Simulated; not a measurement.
Take MoS₂ in the 3R-MoS2 type structure (space group R3m, No. 160; layered, stacked along the Cartesian z axis) as the base.

```yaml
crystal:
  lattice:
    - [1.57655, 0.91022, 5.99710]
    - [-1.57655, 0.91022, 5.99710]
    - [0.00000, -1.82045, 5.99710]
  atoms:
    - { symbol: Mo, position: [0.00002, 0.00002, 0.00002] }
    - { symbol: S, position: [0.75355, 0.75355, 0.75355] }
    - { symbol: S, position: [0.57974, 0.57974, 0.57974] }
```

Cartesian axes are those of the cell as printed.

(Cell as relaxed with PBE-D3(BJ).)

Levels (PAW): PBE-D3(BJ) (420 eV, without spin-orbit coupling); PBEsol-D3(BJ) (420 eV, scalar-relativistic without spin-orbit coupling).

Each level relaxes its own structure.

```csv
base,PBE-D3(BJ),PBEsol-D3(BJ)
volume per atom,17.21 Å³,16.21 Å³
lattice parameter a,3.153 Å,3.116 Å
band gap,0.77 eV,0.50 eV
```

Modification: uniaxial strain ε_yy = +5.69 %, all other strain components held at zero; the atoms relax in the strained cell.

| quantity | PBE-D3(BJ) | PBEsol-D3(BJ) |
|---|---|---|
| band gap | 0.51 eV | ___ |
| hole mass | 0.64 mₑ along x, 0.39 mₑ along y, 1.3 mₑ along z (at T) | ___ |
| shift of the gap caused by the change | -0.26 eV | ___ |
| stress (xx, yy, zz, yz, xz, xy; compression positive) | (-2.84, -11.08, -0.71, 0.24, 0.00, 0.00) GPa | ___ |

Given the PBE-D3(BJ) results, estimate those of PBEsol-D3(BJ).


- band gap, PBEsol-D3(BJ): 0.43 eV
- hole mass, PBEsol-D3(BJ): 0.52 mₑ along x, 0.30 mₑ along y, 1.5 mₑ along z (at T)
- shift of the gap caused by the change, PBEsol-D3(BJ): -0.07 eV
- stress (xx, yy, zz, yz, xz, xy; compression positive), PBEsol-D3(BJ): (-3.10, -12.26, -1.14, 0.36, 0.00, 0.00) GPa

PBE-D3(BJ)'s band gap lies 0.073 eV above PBEsol-D3(BJ)'s; PBE-D3(BJ)'s shift of the gap caused by the change lies 0.19 eV below PBEsol-D3(BJ)'s. Neither level is exact; PBEsol-D3(BJ) is the comparison here, not a measurement.

Masses are band curvatures over ±0.01 Å⁻¹ around the edge. Stability against distortions was not tested.
